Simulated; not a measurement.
Take Ni in the fcc (Cu type) structure (space group Fm-3m, No. 225; a = 3.521 Å; ferromagnetic; relaxed with 0.1 eV smearing) as the base. Axes: x, y, z lie along the cube axes.

All numbers come from PBE/PAW, without spin-orbit coupling.

Base values:

- Shortest interatomic distance: 2.489 Å

It is then changed as follows: biaxial strain +0.90 %, plane normal [001], relaxed out of plane (Cartesian); in-plane vectors clamped, the third vector and the atoms free.

Q: What happens to the energy relative to the base, shortest interatomic distance, in-plane stress and out-of-plane strain?

A: The energy increases by 1.3 meV/atom; the shortest interatomic distance hardly moves (2.489 Å against 2.488 Å); the mean in-plane stress (compression positive) amounts to -2.1 GPa; the out-of-plane strain amounts to -1.04 %.

Other magnetic orders, which the real material may have, were not ruled out. Whether these cells are dynamically stable was not tested.
